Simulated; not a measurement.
CdGeAs2: energy against strain

CdGeAs2 (chalcopyrite, I-42d, 26.261 Å³/atom and stress up to 0.01 GPa in the relaxed cell, c along z) under a strain ε along a (axis x), the other axes held. PBE in a plane-wave DFT program (PAW, default set), 420 eV, 8×8×8 Γ-centred mesh, Fermi-Dirac smearing 0.05 eV; ions are relaxed, or left where forces stay under 0.02 eV/Å, within the symmetry of each cell. Against the start cell, which lies near the measured one, the relaxed cell differs by 6.1 % in volume and 2.4 % in c; the values below rest on it.

Here s stands for strain and y for E less E0.

| strain (%) | E less E0 (meV/atom) |
|---|---|
| -1.50 | 1.46 |
| -0.75 | 0.36 |
| 0.00 | 0.00 |
| 0.75 | 0.37 |
| 1.50 | 1.46 |
| 3.00 | ? |

The 5 complete rows are fitted with a parabola, y against s. Least squares gives y = 0.000 + 0.0013·s + 0.6489·s². Residuals (row less fit): 0.002, -0.004, 0.000, 0.004, -0.002; standard error 0.004 (degrees of freedom: 2). Twice the quadratic coefficient over the volume, 2 × 0.6489 meV × 10⁴ × 0.1602 / 26.261 Å³, is the elastic constant C11 = 79.2 ± 0.3 GPa (± standard error of the fit, which holds the terms cut off).

Task: Estimate the missing y (s = 3.00); what did the run itself give?

Result: y = 0.000 + 0.0013 × 3.00 + 0.6489 × 3.00² = 5.844 meV/atom. The calculation gives 5.71 meV/atom, 0.134 meV/atom below the prediction (2.3 % of the range of y in the table). The row lies outside the fitted rows, so this is an extrapolation. The scatter of the fitted rows lies at the last printed digit.

A polynomial of degree 3 through the 8 other runs of the series gives 5.72 there, so most of the miss is curvature that the fit leaves out. Rows are the converged runs of the series near zero and its far end; series whose fitted rows scatter by over a few per cent of the range, as at a crossing or softening among them, aren't shown in this form, nor equations of state whose B0' disagrees with the runs' pressures. Most that stay on the fit to the last digits aren't either.
